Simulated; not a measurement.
Take MoS2 in the 3R-MoS2 type structure (space group R3m, No. 160; a = 3.1157 Å, c = 17.3576 Å (hexagonal axes); layered, stacked along the Cartesian z axis) as the base.

Method: PBEsol-D3(BJ), PAW, cutoff 420 eV, spin-orbit coupling left out, earlier PAW set.

Before the change:

The lattice parameter a is 5.888 bohr.

The change: Pt takes the place of S on all its sites, then cell and atoms are relaxed.

### Question
Predict the new lattice parameter a.

### Answer
The lattice parameter a falls by 0.664 bohr (5.888 bohr → 5.224 bohr).

No phonon test of stability was made. As relaxed here, MoPt2 is a hypothetical phase, not in the database extracts checked. The final runs are not spin-polarised. MoPt2 kept the space group R3m on relaxing but left the parent's layered structure: the gaps between the layers closed, and each atom now has 12 near neighbours, as in a close-packed metal.
